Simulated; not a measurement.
Base system: Si in the diamond structure (space group Fd-3m, No. 227; a = 5.470 Å). Axes: x, y, z lie along the cube axes.

All numbers come from DFT with PBE, PAW potentials and a 420 eV plane-wave cutoff, no spin-orbit coupling.

Strains are applied to the cell and any free atomic positions relax.

One change was made to it. Results:

The shortest interatomic distance decreases by 0.020 Å to 2.349 Å; the band gap decreases by 0.31 eV (0.61 eV → 0.30 eV); the energy rises by 6.2 meV/atom.

### Question
What was done to the base?
(A) uniaxial strain ε_zz = +2.00 %
(B) uniaxial strain ε_zz = −1.00 %
(C) uniaxial strain ε_zz = −2.50 %

### Answer
C, uniaxial strain ε_zz = −2.50 %. For comparison, the band gap in the other runs: uniaxial strain ε_zz = −1.00 % gives 0.49 eV; uniaxial strain ε_zz = +2.00 % gives 0.55 eV.

Whether these cells are dynamically stable was not tested.
